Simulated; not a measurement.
Take Rh$_{2}$Ge (space group Pnma, No. 62; a = 5.5152 Å, b = 4.0524 Å, c = 7.6529 Å) as the base.

Method: PBE (PAW; 420 eV plane waves; without spin-orbit coupling), earlier PAW set.

One change was made to it. Results:

The volume per atom shrinks by 2.14 Å³ (14.25 Å³ → 12.11 Å³); the band gap remains zero.

Q: Name the change that was made.
A. pressure −2 GPa
B. pressure 50 GPa
C. pressure −1 GPa
D. pressure 15 GPa
E. pressure 3 GPa

A: B, pressure 50 GPa. For comparison, the volume per atom in the other runs: pressure −2 GPa gives 14.40 Å³; pressure 15 GPa gives 13.38 Å³; pressure 3 GPa gives 14.05 Å³; pressure −1 GPa gives 14.33 Å³.

Load acts through the strain it causes; cell and atoms are relaxed under it. No phonon test of stability was made. Competing high-pressure phases were not computed. The final runs are not spin-polarised. The zero or small gap of Rh2Ge can change with the level of theory.
